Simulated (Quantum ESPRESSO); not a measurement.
## Input and output of a self-consistent single point for Pb (P6_3/mmc, 2 atoms in the cell) (Quantum ESPRESSO)

Level of theory: LDA (PZ), GBRV 1.5 ultrasoft (LDA) pseudopotentials (plane waves; Quantum ESPRESSO).

Input as run:

```fortran
&CONTROL
 calculation = 'scf'
 outdir = './tmp/'
 pseudo_dir = './'
 tprnfor = .true.
 tstress = .true.
/
&SYSTEM
 ibrav = 0
 celldm(1) = 6.5275528191
 nat = 2
 ntyp = 1
 ecutwfc = 40
 ecutrho = 200
 occupations = 'smearing'
 smearing = 'gaussian'
 degauss = 0.0073499
/
&ELECTRONS
 conv_thr = 1e-10
/
ATOMIC_SPECIES
Pb   207.2000  pb_lda_v1.uspp.F.UPF
CELL_PARAMETERS {alat}
   1.0000000000     0.0000000000     0.0000000000
  -0.5000000000     0.8660254038     0.0000000000
   0.0000000000     0.0000000000     1.7275627877
ATOMIC_POSITIONS {crystal}
Pb    0.3333333333    0.6666666667    0.2500000000
Pb    0.6666666667    0.3333333333    0.7500000000
K_POINTS {automatic}
8 8 4  0 0 0
```

The program printed (abridged):

```
     Message from routine setup:
     using ibrav=0 with symmetry is DISCOURAGED, use correct ibrav instead
     G-vector sticks info
     --------------------
     sticks:   dense  smooth     PW     G-vecs:    dense   smooth      PW
     Sum         583     475    151                19893    14223    2431

     bravais-lattice index     =            0
     lattice parameter (alat)  =       6.5276  a.u.
     unit-cell volume          =     416.1172 (a.u.)^3
     number of atoms/cell      =            2
     number of atomic types    =            1
     number of electrons       =        28.00
     number of Kohn-Sham states=           18
     kinetic-energy cutoff     =      40.0000  Ry
     charge density cutoff     =     200.0000  Ry
     scf convergence threshold =      1.0E-10
     mixing beta               =       0.7000
     number of iterations used =            8  plain     mixing
     Exchange-correlation= SLA  PZ   NOGX NOGC
                           (   1   1   0   0   0   0   0)

     crystal axes: (cart. coord. in units of alat)
               a(1) = (   1.000000   0.000000   0.000000 )
               a(2) = (  -0.500000   0.866025   0.000000 )
               a(3) = (   0.000000   0.000000   1.727563 )

     reciprocal axes: (cart. coord. in units 2 pi/alat)
               b(1) = (  1.000000  0.577350 -0.000000 )
               b(2) = (  0.000000  1.154701  0.000000 )
               b(3) = (  0.000000 -0.000000  0.578850 )

     ./pb_lda_v1.uspp.F.UPF
     Pseudo is Ultrasoft + core correction, Zval = 14.0
     Using radial grid of  899 points,  6 beta functions with:
     Q(r) pseudized with  6 coefficients,  rinner =    1.000   1.000   1.000
                                                       1.000   1.000

     atomic species   valence    mass     pseudopotential
     Pb               14.00   207.20000     Pb( 1.00)

     24 Sym. Ops., with inversion, found (12 have fractional translation)

   Cartesian axes

     site n.     atom                  positions (alat units)
         1        Pb     tau(   1) = (  -0.0000000   0.5773503   0.4318907  )
         2        Pb     tau(   2) = (   0.5000000   0.2886751   1.2956721  )

     number of k points=    30  Gaussian smearing, width (Ry)=  0.0073
                       cart. coord. in units 2pi/alat
        k(    1) = (   0.0000000   0.0000000   0.0000000), wk =   0.0078125
        k(    2) = (   0.0000000   0.0000000   0.1447125), wk =   0.0156250
        k(    3) = (   0.0000000   0.0000000  -0.2894251), wk =   0.0078125
   [... 27 lines left out ...]

     Dense  grid:    19893 G-vectors     FFT dimensions: (  30,  30,  54)

     Smooth grid:    14223 G-vectors     FFT dimensions: (  27,  27,  48)

     Initial potential from superposition of free atoms

     starting charge      27.9964, renormalised to      28.0000

     negative rho (up, down):  3.591E-02 0.000E+00

     Self-consistent Calculation

     iteration #  1     ecut=    40.00 Ry     beta= 0.70
     Davidson diagonalization with overlap
     ethr =  1.00E-02,  avg # of iterations =  2.2

     Threshold (ethr) on eigenvalues was too large:
     Diagonalizing with lowered threshold

     Davidson diagonalization with overlap
     ethr =  1.68E-05,  avg # of iterations =  4.1

     negative rho (up, down):  3.594E-02 0.000E+00

     total energy              =    -328.04927521 Ry
     estimated scf accuracy    <       0.00542757 Ry

     iteration #  2     ecut=    40.00 Ry     beta= 0.70
     Davidson diagonalization with overlap
     ethr =  1.94E-05,  avg # of iterations =  2.0

     negative rho (up, down):  3.633E-02 0.000E+00

     total energy              =    -328.05059622 Ry
     estimated scf accuracy    <       0.00038247 Ry

     iteration #  3     ecut=    40.00 Ry     beta= 0.70
     Davidson diagonalization with overlap
     ethr =  1.37E-06,  avg # of iterations =  3.1

     negative rho (up, down):  3.653E-02 0.000E+00

     total energy              =    -328.05070618 Ry
     estimated scf accuracy    <       0.00001068 Ry

   [... 5 blocks of this kind left out ...]

     iteration #  9     ecut=    40.00 Ry     beta= 0.70
     Davidson diagonalization with overlap
     ethr =  5.09E-13,  avg # of iterations =  4.3

     negative rho (up, down):  3.669E-02 0.000E+00

     total energy              =    -328.05074726 Ry
     estimated scf accuracy    <          1.1E-10 Ry

     iteration # 10     ecut=    40.00 Ry     beta= 0.70
     Davidson diagonalization with overlap
     ethr =  4.08E-13,  avg # of iterations =  5.0

     negative rho (up, down):  3.669E-02 0.000E+00

     End of self-consistent calculation

          k = 0.0000 0.0000 0.0000 (  1823 PWs)   bands (ev):

    -6.3384  -6.3370  -6.2879  -6.2879  -6.2720  -6.2720  -6.1792  -6.1792
    -6.0562  -6.0562  -1.0382   1.9993   6.4425  16.6876  16.6876  16.9319
    17.7376  17.7436

          k = 0.0000 0.0000 0.1447 (  1799 PWs)   bands (ev):

    -6.3358  -6.3346  -6.2933  -6.2933  -6.2794  -6.2794  -6.1535  -6.1535
    -6.0691  -6.0691  -0.7703   1.1989   7.8320  14.2792  16.8893  16.8893
    17.7465  17.7465

   [... 28 blocks of this kind left out ...]

     the Fermi energy is    10.7621 ev

!    total energy              =    -328.05074726 Ry
     estimated scf accuracy    <          2.1E-11 Ry
     smearing contrib. (-TS)   =      -0.00101379 Ry
     internal energy E=F+TS    =    -328.04973347 Ry

     The total energy is F=E-TS. E is the sum of the following terms:
     one-electron contribution =     -63.85345989 Ry
     hartree contribution      =      52.99215411 Ry
     xc contribution           =    -126.20978548 Ry
     ewald contribution        =    -190.97864221 Ry

     convergence has been achieved in  10 iterations

     negative rho (up, down):  3.669E-02 0.000E+00

     Forces acting on atoms (cartesian axes, Ry/au):

     atom    1 type  1   force =     0.00000000    0.00000000    0.00000000
     atom    2 type  1   force =     0.00000000    0.00000000    0.00000000

     Total force =     0.000000     Total SCF correction =     0.000000

     negative rho (up, down):  3.669E-02 0.000E+00
          total   stress  (Ry/bohr**3)                   (kbar)     P=      -29.18
  -0.00016373   0.00000000   0.00000000          -24.09        0.00        0.00
   0.00000000  -0.00016373   0.00000000            0.00      -24.09        0.00
   0.00000000   0.00000000  -0.00026755            0.00        0.00      -39.36

   JOB DONE.
```

The run converged in 10 iterations.

The starting cell comes from a database of computed structures (which also holds hypothetical and non-ambient phases and stackings), without a prior relaxation at this level. Its lattice was rescaled by up to half a per cent.
